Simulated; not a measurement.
# Step by step: energy of one form of C over another

We look at the energy of one form of C over another. The value is E(A) − E(B), in meV per atom.

A: C (fcc, Fm-3m), 1 atom in the cell; this is a structure built by hand that this text hasn't matched to a measured one.
```
CELL_PARAMETERS angstrom
      0.00000     1.55332     1.55332
      1.55332     0.00000     1.55332
      1.55332     1.55332     0.00000
ATOMIC_POSITIONS crystal
  C  0.00000 0.00000 0.00000
```

B: C (diamond, Fd-3m), 2 atoms in the cell. Conventional cell: a = b = c = 3.557 Å, α = β = γ = 90.00°.

The program with PAW potentials; structures come from PBE+D3(BJ) relaxations, nuclei static, no net charge. The program runs with its PAW set soft_1. Other levels take these structures, unless marked own geometry. The lattices are those relaxed with PBE+D3(BJ), so at other levels the solids can be strained, which adds to the spread. A dispersion term (D3(BJ), or D4 for r2SCAN) was computed beside these levels and is taken off wherever the name lacks it. No phonons were computed, so the higher form may be unstable once its symmetry is let go.

Total energies of the cells in eV, at zero smearing width. They compare only within one column; the weights balance every element.

| cell | atoms | weight | r2SCAN | r2SCAN+D4 (own geometry) |
|---|---|---|---|---|
| A: C (fcc) | 1 | +2 | -246.84019 | -246.93529 |
| B: C (diamond) | 2 | −1 | -503.10683 | -503.28471 |

r2SCAN: 2 × (-246.84019) − (-503.10683) = 9.426 eV; dividing by 2 atoms gives 4713 meV/atom.

r2SCAN+D4 (own geometry): 2 × (-246.93529) − (-503.28471) = 9.414 eV; dividing by 2 atoms gives 4707 meV/atom.

What follows from the r2SCAN value: Against the thermal energy at 300 K, k_BT = 25.9 meV, the difference of 4713.2 meV per atom is 180 k_BT. To turn the order at 1000 K, where k_BT = 86.2 meV, the higher one would need 55 k_B per atom more entropy.
